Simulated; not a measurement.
# Response to strain in ZnSnP2

Base system: ZnSnP2 in the chalcopyrite structure (space group I-42d, No. 122).

```
ZnSnP2
1.0
   -2.85122     2.85122     5.71801
    2.85122    -2.85122     5.71801
    2.85122     2.85122    -5.71801
Zn Sn P
2 2 4
Direct
  0.75000   0.25000   0.50000
  0.00000   0.00000   0.00000
  0.25000   0.75000   0.50000
  0.50000   0.50000   0.00000
  0.10273   0.12500   0.47773
  0.64727   0.62500   0.52227
  0.37500   0.89727   0.02227
  0.87500   0.35273   0.97773
```

Cartesian axes are those of the cell as printed.

Strains are applied to the cell and any free atomic positions relax; under biaxial strain the out-of-plane vector relaxes too.

Level of theory: PBE, no SOC, earlier PAW set.

Candidates:
(a) tensor shear ε_xy = +3.50 %
(b) tensor shear ε_xz = +0.71 %
(c) biaxial strain −3.11 %, plane normal [001], relaxed out of plane
(d) isotropic strain −3.56 %

Base values:

The band gap is 0.68 eV.

**Question.** Order them by band gap, lowest first.

**Answer.** (a) tensor shear ε_xy = +3.50 % (0.35 eV), (b) tensor shear ε_xz = +0.71 % (0.63 eV), (c) biaxial strain −3.11 %, plane normal [001], relaxed out of plane (0.68 eV), (d) isotropic strain −3.56 % (1.17 eV)

Whether these cells are dynamically stable was not tested.
